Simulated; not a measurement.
Starting structure for La on a Ga site (middle of the slab) in a 2x2 cell of the 1x1 (10-10) surface of wurtzite GaN (cut with top plane Ga + N).

Host crystal: wurtzite GaN, with a band gap (PBE, scalar-relativistic without spin-orbit coupling).

```xyz
64
Lattice="6.4370 0.0000 0.0000 0.0000 10.4862 0.0000 0.0000 0.0000 28.5000" Properties=species:S:1:pos:R:3 pbc="T T T"
Ga     1.6092     5.3905     9.8846
Ga     1.6092    10.6336     9.8846
Ga     4.8277     5.3905     9.8846
Ga     4.8277    10.6336     9.8846
N      1.6092     1.9573     9.6229
N      1.6092     7.2004     9.6229
N      4.8277     1.9573     9.6229
N      4.8277     7.2004     9.6229
Ga     0.0000     2.5832    10.4285
Ga     0.0000     7.8263    10.4285
Ga     3.2185     2.5832    10.4285
Ga     3.2185     7.8263    10.4285
N      0.0000     4.5528    10.5107
N      0.0000     9.7959    10.5107
N      3.2185     4.5528    10.5107
N      3.2185     9.7959    10.5107
Ga     0.0000     5.2433    12.4420
Ga     0.0000    10.4864    12.4420
Ga     3.2185     5.2433    12.4420
Ga     3.2185    10.4864    12.4420
N      0.0000     1.9626    12.3899
N      0.0000     7.2057    12.3899
N      3.2185     1.9626    12.3899
N      3.2185     7.2057    12.3899
La     1.6092     2.5945    13.2937
Ga     1.6092     7.8376    13.2937
Ga     4.8277     2.5945    13.2937
Ga     4.8277     7.8376    13.2937
N      1.6092     4.5739    13.3201
N      1.6092     9.8170    13.3201
N      4.8277     4.5739    13.3201
N      4.8277     9.8170    13.3201
Ga     1.6092     5.2160    15.2063
Ga     1.6092    10.4591    15.2063
Ga     4.8277     5.2160    15.2063
Ga     4.8277    10.4591    15.2063
N      1.6092     1.9523    15.1799
N      1.6092     7.1954    15.1799
N      4.8277     1.9523    15.1799
N      4.8277     7.1954    15.1799
Ga     0.0000     2.6217    16.0580
Ga     0.0000     7.8648    16.0580
Ga     3.2185     2.6217    16.0580
Ga     3.2185     7.8648    16.0580
N      0.0000     4.5842    16.1101
N      0.0000     9.8273    16.1101
N      3.2185     4.5842    16.1101
N      3.2185     9.8273    16.1101
Ga     0.0000     5.2047    18.0715
Ga     0.0000    10.4478    18.0715
Ga     3.2185     5.2047    18.0715
Ga     3.2185    10.4478    18.0715
N      0.0000     1.9312    17.9893
N      0.0000     7.1743    17.9893
N      3.2185     1.9312    17.9893
N      3.2185     7.1743    17.9893
Ga     1.6092     2.7690    18.6154
Ga     1.6092     8.0121    18.6154
Ga     4.8277     2.7690    18.6154
Ga     4.8277     8.0121    18.6154
N      1.6092     4.5788    18.8771
N      1.6092     9.8219    18.8771
N      4.8277     4.5788    18.8771
N      4.8277     9.8219    18.8771
```

Calculation: PBE (plane waves to 420 eV, PAW).

Model: 64-atom slab, 9.3 Å thick at the start (thin: gaps and levels are the slab's own), 3x2x1 mesh, Fermi-Dirac 0.01 eV, dipole correction, 16 atoms held, the rest relaxed; symmetry of the start imposed; no spin, no spin-orbit, no U. Held atoms (counted from 1): 1, 2, 3, 4, 5, 6, 7, 8, 9, 10, 11, 12, 13, 14, 15, 16.

### Question
Which atoms move most when this structure relaxes, how far, and what energy is gained?

### Answer
the energy falls by 5.14 eV. Moves over a fifth of the largest (Å, atoms counted from 1):

```tsv
atom	Δx	Δy	Δz
N37	0.00	-0.16	0.55
N29	0.00	0.34	0.05
Ga59	0.00	0.00	0.28
Ga41	-0.04	-0.04	0.26
Ga43	0.04	-0.04	0.26
N53	-0.04	-0.03	0.26
N55	0.04	-0.03	0.26
Ga34	0.00	-0.09	0.21
La25	0.00	0.00	0.22
N21	-0.14	-0.11	-0.09
N23	0.14	-0.11	-0.09
N64	0.00	-0.07	0.17
Ga50	-0.02	-0.04	0.16
Ga52	0.02	-0.04	0.16
N46	-0.04	-0.04	0.15
N48	0.04	-0.04	0.15
Ga57	0.00	-0.05	0.16
Ga33	0.00	0.07	0.10
Ga60	0.00	-0.06	0.12
N30	0.00	0.06	0.11
N38	0.00	0.05	0.10
N62	0.00	-0.04	0.12
```

Path of the relaxation:

```json
[
 {"step": "1", "E − E_final (eV)": "5.137"},
 {"step": "2", "E − E_final (eV)": "1.041"},
 {"step": "3", "E − E_final (eV)": "0.117"},
 {"step": "4", "E − E_final (eV)": "0.012"},
 {"step": "5", "E − E_final (eV)": "0.002"},
 {"step": "6", "E − E_final (eV)": "0.000"}
]
```
